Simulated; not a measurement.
## A computed series for YN: alloy series

Start from YN in the rock salt structure (space group Fm-3m, No. 225; a = 4.9058 Å).

The other end (x = 1) is YB in the rock salt structure (space group Fm-3m, No. 225; a hypothetical phase, not in the database extracts checked): 19.13 Å³/atom, gap zero; this end may not be an ambient phase.

B replaces a fraction x of N; each row is one arrangement (x, atoms in the cell, starting space group or random), fully relaxed.

The values are results of PBE (PAW; 420 eV plane waves; no SOC), not measurements.

Candidates:
(a) x(B) = 0.5, 8 atoms, C2/m
(b) x(B) = 0.75, 8 atoms, I4/mmm
(c) x(B) = 0.333, 6 atoms, I4/mmm
(d) x(B) = 0.25, 8 atoms, C2/m

For the base:

The volume per atom comes out as 14.76 Å³.

**Question.** Order them by volume per atom, highest first.

**Answer.** (b) x(B) = 0.75, 8 atoms, I4/mmm (17.89 Å³), (a) x(B) = 0.5, 8 atoms, C2/m (16.90 Å³), (c) x(B) = 0.333, 6 atoms, I4/mmm (16.06 Å³), (d) x(B) = 0.25, 8 atoms, C2/m (15.72 Å³)

Each cell is one ordered arrangement of few atoms, which overstates ordering effects compared with a random alloy. No phonon test of stability was made. All final runs are without spin polarisation. YB has a high density of states at the Fermi level and may be magnetic at this level. Under x(B) = 0.5, 8 atoms, C2/m the cell changed shape so far that it is another structure. The zero or small gap of YN can change with the level of theory.
